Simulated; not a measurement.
BP: holes 7.0×10^20 cm⁻³

The parent structure is BP in the zinc blende structure (space group F-43m, No. 216; a = 4.537 Å).

One thing is altered: hole doping at 7.0×10^20 cm⁻³ (0.0163 per cell), with a uniform compensating background at fixed cell and a 300 K Fermi–Dirac width.

The values are results of r2SCAN/PAW, without spin-orbit coupling, not measurements. Settings: 29×29×29 k-points, 0.0259 eV Fermi–Dirac smearing.

```json
[
 {"quantity": "gap between the host's bands", "base": "1.41 eV", "changed": "1.42 eV", "shift": "+0.01 eV"},
 {"quantity": "gap character", "base": "indirect, Γ → a point along ⟨100⟩, 1.15 Å⁻¹ from Γ", "changed": "indirect, Γ → a point along ⟨100⟩, 1.15 Å⁻¹ from Γ", "shift": "–"},
 {"quantity": "Fermi level relative to the doped band's edge (positive inside the band; to 0.05 eV)", "base": "–", "changed": "+0.25 eV", "shift": "–"}
]
```

Final structure:

```
CELL_PARAMETERS angstrom
      0.00000     2.26828     2.26828
      2.26828     0.00000     2.26828
      2.26828     2.26828     0.00000
ATOMIC_POSITIONS crystal
  P  0.75000 0.75000 0.75000
  B  0.00000 0.00000 0.00000
```
Cell charge +0.016339.

Cost of the whole job for the changed cell (relaxation, final SCF and bands): around 40 core-seconds (rough).

Charged cell with a jellium background: band edges are those of the host's band count, and energies are not comparable with the neutral cell. Each relaxation kept the symmetry of its starting cell; stability was not tested.
